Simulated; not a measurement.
For AuSb2 in a hypothetical fluorite-type cell (Fm-3m, No. 225, 3 atoms in the cell; start COD 9009002; the real compound, aurostibite, has the pyrite structure, Pa-3), PBEsol (PAW) gives:

| Item | Result |
|---|---|
| lattice constant a | 6.774 Å |
| bulk modulus B0 | 83.7 GPa |
| cohesive energy | 3.25 eV/atom |

**Question.** What does r²SCAN (plane waves, PAW) give for the same quantities?

**Answer.** 
- lattice constant a: 6.838 Å (increases by 0.9 %)
- bulk modulus: 78.5 GPa (decreases by 6.2 %)
- cohesive energy: 2.68 eV/atom (decreases by 0.57 eV/atom)

Changes are worked out from the printed values.

Unless a cell is named, each level is at its own relaxed cell (PBEsol 25.90, r²SCAN 26.64 Å³/atom).

Levels without +SOC leave out spin–orbit coupling, which shifts energies and cells of such heavy elements.

Caveats: the bulk modulus is −V dP/dV from two relaxed cells at ±2 % in volume (PBEsol, r²SCAN); the relaxation could not lower the start's symmetry, so the cell can be a saddle point above a distorted one (PBEsol, r²SCAN). The program's density-functional and Hartree–Fock values are scalar-relativistic unless marked +SOC, with PAW data made under PBE.
